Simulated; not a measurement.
Reference: AgI (P6_3mc), PBEsol+D3BJ, rigid bands (plane waves, PAW, scalar-relativistic); axes and stresses refer to this cell.

```
AgI
1.0
    4.31658     0.00000     0.00000
   -2.15829     3.73827     0.00000
    0.00000     0.00000    14.10389
Ag I
4 4
Direct
  0.00000   0.00000   0.32224
  0.00000   0.00000   0.82224
  0.66667   0.33333   0.42807
  0.33333   0.66667   0.92807
  0.00000   0.00000   0.02207
  0.00000   0.00000   0.52207
  0.66667   0.33333   0.22762
  0.33333   0.66667   0.72762
```

- electron mass along x: 0.22 mₑ
- electron mass along z: 0.162 mₑ
- electron conductivity mass: 0.198 mₑ

Task: Change: functional PBE (D3BJ kept), cell relaxed with it. What happens to electron mass along x, electron mass along z, electron conductivity mass?

Result: electron mass along x rises to 0.26 mₑ; electron mass along z goes up to 0.186 mₑ; electron conductivity mass grows to 0.23 mₑ.

Masses are for dilute carriers at 300 K, harmonic means over directions unless an axis is named. Spin-orbit coupling is left out unless a row names it; without it the gap and masses of crystals with these elements can be far off. 

PBEsol with a dispersion correction tends to overbind, so the cell can be several per cent short, in bad cases over ten, which shifts the gap and the masses: AgI (P6_3mc).
